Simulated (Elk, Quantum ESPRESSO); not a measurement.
Code comparison for DyCuPb (P6_3mc, 6 atoms in the cell)

Self-consistent single point.

```yaml
crystal:
  lattice:
    - [4.56804, 0.00000, 0.00000]
    - [-2.28402, 3.95604, 0.00000]
    - [0.00000, 0.00000, 7.37204]
  atoms:
    - { symbol: Dy, position: [0.00000, 0.00000, 0.49449], spin: 5.0 }
    - { symbol: Dy, position: [0.00000, 0.00000, 0.99449], spin: 5.0 }
    - { symbol: Cu, position: [0.66667, 0.33333, 0.32453] }
    - { symbol: Cu, position: [0.33333, 0.66667, 0.82453] }
    - { symbol: Pb, position: [0.33333, 0.66667, 0.22408] }
    - { symbol: Pb, position: [0.66667, 0.33333, 0.72408] }
```
(The spins are starting values, not results.)

All programs got the same cell, k-point mesh and kind of occupations, and the same starting moments (in Elk's words: spinpol = true; swidth = 0.00734986 Ha); potentials, basis and cutoffs are each program's usual ones.

```tsv
code	model	size of the net moment (μB/atom)	k-points	cutoff
Elk	LDA (PW92), all-electron FP-LAPW, Elk's shipped species files, APW+lo basis with extra local orbitals	1.61	12	rgkmax 8
Quantum ESPRESSO	LDA (PZ), SSSP 1.1.2 efficiency (PBE) pseudopotentials	1.61	8	55 Ry
```

The spread over the programs that give each value: size of the net moment within 0.01 μB/atom.

The starting cell comes from a database of computed structures (which also holds hypothetical and non-ambient phases and stackings), without a prior relaxation at this level. On Elk's run: Spin-orbit coupling is off. The magnetic order is the one reached from the typed start; others were not searched systematically. With U or open f shells several self-consistent states can exist. The f electrons are in the valence without U or exact exchange, which can misplace them near the Fermi level. Spin-orbit terms, which matter for f shells, are left out, so the moments are of spin only and lack the large orbital part of Dy. Values depend on the basis (sphere radii, cutoffs, local orbitals), which need not be converged. Without a gap this mesh is coarse (it stands for a supercell whose shortest vector is 18 Å).

**Question.** The net moments agree closely here. What could still make the programs differ, and what cannot be compared?

**Answer.** Differences of this kind can come from the potentials, where these differ, and from what each basis and cutoff leave unconverged. The zero of total energies and Fermi levels follows the potentials and each program's conventions, so they are not compared here. Elk treats all electrons, but the usual bases taken here (sphere radii, linearisation, local orbitals, empty states) were not tested for convergence, so the values are no reference for the others. The same LDA comes in different parametrisations, which differ slightly. Site moments depend on each program's spheres or projections; the total moment of the cell does not. The programs reduce the same mesh by symmetry to different extents, which changes the work and not the result.

The shared mesh is coarse (it stands for a supercell whose shortest vector is 18 Å), so the values are not converged in it.

Left out of this page: unnamed code (with a known weakness of the program); GPAW (failed or unconverged); FLEUR (stopped by limits of time or memory).
